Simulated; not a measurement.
**Sr: alloy series**

Start from Sr in the fcc (Cu type) structure (space group Fm-3m, No. 225; a = 5.9225 Å).

The other end (x = 1) is Ca in the fcc (Cu type) structure (space group Fm-3m, No. 225): 40.58 Å³/atom, gap zero.

Ca replaces a fraction x of Sr; each row is one arrangement (x, atoms in the cell, starting space group or random), fully relaxed.

The values are results of an electronic-structure code, PBEsol, PAW, cutoff 420 eV, spin-orbit coupling left out, not measurements.

Notes on the quantities. mixing energy: to 0.01 eV only: unlike meshes or grids; deviation of the volume from the linear: Vegard-type) interpolation.

```csv
case,mixing energy,deviation of the volume from the linear,shortest interatomic distance
base,–,–,4.188 Å
"x(Ca) = 0.25, 4 atoms, C2/m",+0.01 eV/atom,-0.3 %,4.054 Å
"x(Ca) = 0.25, 4 atoms, R-3m",+0.02 eV/atom,-0.2 %,4.016 Å
"x(Ca) = 0.5, 4 atoms, P4/nmm",+0.01 eV/atom,-0.4 %,3.808 Å
"x(Ca) = 0.5, 4 atoms, Pmmn",+0.01 eV/atom,-0.7 %,3.928 Å
"x(Ca) = 0.5, 4 atoms, R-3m",+0.02 eV/atom,-0.5 %,3.847 Å
"x(Ca) = 0.667, 3 atoms, I4/mmm",+0.01 eV/atom,-0.4 %,3.839 Å
"x(Ca) = 0.75, 4 atoms, C2/m",+0.01 eV/atom,-0.4 %,3.888 Å
```

These are small ordered cells, not random alloys; other orderings at the same x differ. Stability against distortions was not tested.
